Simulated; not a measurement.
## Do energy and pressure agree? Two volumes of PbTe (I4mm, 2 atoms in the cell)

```
CELL_PARAMETERS angstrom
      0.00000     3.22031     3.22031
      3.22031     0.00000     3.22031
      3.22031     3.22031     0.00000
ATOMIC_POSITIONS crystal
  Te 0.50776 0.50776 0.49224
  Pb 0.00000 0.00000 0.00000
```

Method: PBE (plane waves, PAW).

Settings: basis.ecutwfc = 1010 eV; kpoints.mp_grid.grid = 7 7 7; hamiltonian.xc = pbe; hamiltonian.pseudopotentials = {kind: paw} (the program's default PAW files); scf.occupations.method = fermi_dirac; scf.occupations.width = 0.05 eV. This cutoff ends a ladder whose last two steps agree within 1 meV/atom.

The second cell is the first with its lattice scaled by 0.98, at the same fractional positions.

The starting cell has typed, rounded lattice constants, without a prior relaxation at this level. Its lattice was rescaled by up to half a per cent. One atom was moved a little off its site on purpose. The program's pressure includes its estimate of the finite-basis (Pulay) stress.

| cell | volume (Å³/atom) | pressure (GPa) | F less the first cell's (meV/atom) |
|---|---|---|---|
| first | 33.3959 | 2.63 | 0.00 |
| second | 31.4320 | 6.07 | ? |

Q: Estimate the energy of the second cell from the pressures, and the bulk modulus between the two volumes.

A: With P = −dF/dV, the trapezoid gives ΔF ≈ −(P₁ + P₂)/2 · ΔV = −(4.350 GPa) · (-1.9639 Å³) = 53.32 meV/atom (1 eV/Å³ = 160.22 GPa). The modulus at fixed fractional positions is B = −ΔP/Δln V = 57 GPa, a mean over the interval; zero pressure lies outside it, so this is not the modulus at equilibrium. P(V) is curved, so the trapezoid lies high by about |ΔV|³·B·(1 + B′)/(12·V̄²) = 1.06 meV/atom for an assumed B′ = 4, which leaves 52.26 meV/atom. The runs gave 52.22 meV/atom, a miss of 0.04 meV/atom. Cases were kept where this miss is small, so the page shows the method and is no test of it.

Left out of this page: 15 runs of the series outside the window shown, repeating another row's setting, or not comparable.

Keys are those of the program.
